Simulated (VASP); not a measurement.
**SnO2: band gap against strain**

SnO2 (rutile, P4_2/mnm, 12.142 Å³/atom and stress up to 0.21 GPa in the relaxed cell, c along z) under an equal strain ε along all three axes. r2SCAN in VASP (plane waves, PAW), 600 eV, 8×8×10 Γ-centred mesh, Gaussian smearing 0.05 eV; ions are relaxed, or left where forces stay under 0.02 eV/Å, within the symmetry of each cell. Gaps are the smallest on the run's k-mesh, which can miss an edge that lies off it, without spin-orbit coupling; in all rows the valence edge lies at Γ and the conduction edge at Γ.

Here s stands for strain and Eg for gap.

| strain (%) | gap (eV) |
|---|---|
| 0.00 | 1.735 |
| 0.50 | 1.564 |
| 1.00 | 1.397 |
| 1.50 | 1.234 |
| 3.00 | ? |

Problem. Using a straight line, estimate the missing Eg at s = 3.00 from the other rows, showing the fit.

Solution. Means: s 0.75000, Eg 1.4825. About the means, the sum of products is -0.41750 and the sum of squares of s is 1.2500; the slope is their ratio. Least squares gives Eg = 1.7330 - 0.33400·s. Residuals (row less fit): 0.0020, -0.0020, -0.0020, 0.0020; standard error 0.0028 (degrees of freedom: 2). Over these rows the gap moves by -33.4 ± 0.3 eV per unit strain, or -11.1 eV per unit of ln V. At the withheld row, Eg = 1.7330 - 0.33400 × 3.0 = 0.7310 eV. The calculation gives 0.775 eV, 0.0440 eV above the prediction (4.6 % of the range of Eg in the table). The row lies outside the fitted rows, so this is an extrapolation. From the scatter of the fitted rows alone, a prediction at this place has a standard error of 0.0065 eV, so the miss is 6.8 times that.

Spin-orbit coupling is left out, which can shift this property for SnO2. Rows are the converged runs of the series near zero and its far end, less any whose ions stayed unrelaxed beside relaxed ones; series whose fitted rows scatter by over a few per cent of the range, as at a crossing or softening among them, aren't shown in this form. Most that stay on the fit to the last digits aren't either.
